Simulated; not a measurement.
Cell and atoms of amorphous Si40O20:

```xyz
60
Lattice="10.3053 0.0000 0.0000 0.0000 10.3053 0.0000 0.0000 0.0000 10.3053" Properties=species:S:1:pos:R:3 pbc="T T T"
Si     7.6140     3.0404     3.4783
Si     1.1989     8.8369     8.1875
Si     1.7591     3.7081     7.1118
Si     0.0594     7.7743     5.4522
Si     9.8026     5.4983     9.9621
Si     2.4545     6.6586     8.0440
Si    10.0605     7.9924     1.3396
Si     6.0291     4.3768     6.4783
Si     7.3867     5.1854    10.0592
Si     4.1701     8.4834     4.7210
Si     3.5573     2.2583     6.5114
Si     9.4756     6.8316     3.2918
Si     6.3784     9.0496     5.3485
Si     2.4662     9.6178     1.9447
Si     5.5766     0.9759     8.4645
Si     9.6976     4.4102     3.4549
Si     0.4220     3.7845     1.2713
Si     7.2309     8.0709     7.4842
Si     6.0482     2.2992     0.0296
Si     4.4113     7.1450     9.1639
Si     9.6041     7.5153     7.6385
Si     0.5182     4.9350     5.4646
Si     3.2263     7.4981     2.7616
Si     2.7431     0.0449     4.3252
Si     5.9236     9.0330     9.3051
Si     2.3670     8.1156     6.2342
Si     6.2038     6.0385     8.1476
Si     5.9222     4.6318     3.4214
Si     6.3533     6.1653     1.6120
Si     9.1458     0.2209     3.4202
Si     7.4442     1.7521     7.1123
Si     3.6981     3.9476     1.5426
Si     7.0768     8.4400     1.1109
Si     0.0858     1.3154     7.7669
Si     4.1161     6.1907     0.9757
Si     8.4886     1.7723     1.7451
Si     7.7554     8.6442     3.4644
Si     0.4873    10.1243     5.0130
Si     1.5390     6.4810     4.0485
Si     7.4627     1.0079     4.8770
O      7.1625     1.3163     0.8195
O      9.7944     5.9819     8.3298
O      0.8461     9.2134     1.4980
O      7.3264     3.4076     6.8517
O      4.1145     1.1846     7.6646
O      0.8044     0.1157     8.6300
O      9.8230     2.3917     0.9440
O      2.3407     4.9692     8.0698
O      3.2788     1.4465     5.0943
O      8.7734     1.3892     8.0370
O      6.0450     5.1420     5.0069
O      8.6842     8.5784     0.6125
O      4.3608     4.0719     3.0883
O      0.2967     6.8125     0.3296
O      4.6744     2.8124     0.8060
O      7.0098     3.5673     9.9453
O      4.7576     3.3567     6.3160
O      2.0865     3.4981     1.4748
O      0.7130     2.8034     8.0586
O      0.3199     0.9996     6.1823
```

Calculation: PBE, scalar-relativistic without spin-orbit coupling (plane waves to 420 eV, PAW). The usual formal charges leave 120 electrons over, so the level spacing at the Fermi energy parts defect or band states and needn't be the band gap.

It comes from a melt-quench run on a machine-learned potential (CHGNet), relaxed afterwards by DFT. O atoms were pushed apart under 1.9 Å during the dynamics, to hinder bonds among them. The hot cell started wider than the set density and was brought back towards it in steps. It is the lowest in DFT energy of 2 quenches. It is a model cell: composition and starting density were chosen by hand, and all elements were melted together. No dispersion term was used. A short ab initio anneal came between quench and relaxation. Its density started from a set value of 2.19 and ended at 2.19 g/cm³. The simulated quench (nominally 590 K/ps over its main leg) is rapid and tends to freeze in more defects than a deposited or slowly cooled glass has. Values belong to this one cell and scatter from quench to quench. The volume was held where the preparation left it, at a PBE pressure of -1.3 GPa (tension). Stress components on the final sampling reach 2.1 GPa. On a 2×2×2 Γ-centred mesh force components of up to 0.36 eV/Å stay, since the relaxation ran on the zone centre alone.

Neighbours within Si-Si 2.60 Å, Si-O 1.92 Å, O-O 1.58 Å count as bonded. Two cations that share two anions don't count as bonded, nor two that share one unless they lie closer than Si-Si 2.38 Å.

Q: Give the coordination numbers, mean bond lengths and angles.

A: 
The mean coordination of Si by anions comes out as 1.00 (19 with 0, 9 with 1, 6 with 2, 5 with 3, 1 with 4); 120 close contacts or bonds to cations besides and the mean coordination of O comes out as 2.00 (20 with 2). The mean Si-Si bond is 2.404 Å (spread 0.064 Å, 60 counted) and the mean Si-O bond is 1.671 Å (spread 0.021 Å, 40 counted). The bond angle at Si is mean 107.9°, spread 17.3° and the bond angle at O is mean 138.6°, spread 11.2°.

Q: Which atoms depart from the most common coordination of their element?

A: Si4 has 5 (Si21 2.33 Å, Si39 2.41 Å, Si38 2.43 Å, Si26 2.46 Å, Si12 2.52 Å); Si12 has 5 (Si7 2.35 Å, Si16 2.44 Å, Si37 2.50 Å, Si39 2.51 Å, Si4 2.52 Å); Si14 has 3 (O43 1.73 Å, Si23 2.40 Å, Si24 2.51 Å); Si22 has 3 (Si39 2.33 Å, Si16 2.36 Å, Si3 2.40 Å).

Q: What Bader charges do the atoms carry, from a run on the zone centre alone?

A: Means (range): Si +0.82 e (-0.16 to +3.27), O -1.64 e (-1.67 to -1.62).
| atom | charge (e) |
|---|---|
| Si1 | +0.00 |
| Si2 | +0.90 |
| Si3 | +1.70 |
| Si4 | -0.07 |
| Si5 | +1.61 |
| Si6 | +0.84 |
| Si7 | +2.43 |
| Si8 | +2.39 |
| Si9 | +0.85 |
| Si10 | +0.00 |
| Si11 | +2.40 |
| Si12 | -0.16 |
| Si13 | +0.03 |
| Si14 | +0.82 |
| Si15 | +0.97 |
| Si16 | +0.02 |
| Si17 | +1.66 |
| Si18 | -0.02 |
| Si19 | +2.37 |
| Si20 | +0.08 |
| Si21 | +0.92 |
| Si22 | +0.07 |
| Si23 | +0.02 |
| Si24 | +0.78 |
| Si25 | +0.06 |
| Si26 | -0.05 |
| Si27 | +0.03 |
| Si28 | +1.67 |
| Si29 | -0.13 |
| Si30 | -0.01 |
| Si31 | +1.68 |
| Si32 | +2.42 |
| Si33 | +0.88 |
| Si34 | +3.27 |
| Si35 | -0.03 |
| Si36 | +1.71 |
| Si37 | +0.05 |
| Si38 | +0.86 |
| Si39 | -0.09 |
| Si40 | -0.10 |
| O41 | -1.63 |
| O42 | -1.63 |
| O43 | -1.64 |
| O44 | -1.64 |
| O45 | -1.65 |
| O46 | -1.64 |
| O47 | -1.63 |
| O48 | -1.63 |
| O49 | -1.64 |
| O50 | -1.64 |
| O51 | -1.65 |
| O52 | -1.64 |
| O53 | -1.62 |
| O54 | -1.66 |
| O55 | -1.65 |
| O56 | -1.66 |
| O57 | -1.66 |
| O58 | -1.64 |
| O59 | -1.64 |
| O60 | -1.67 |
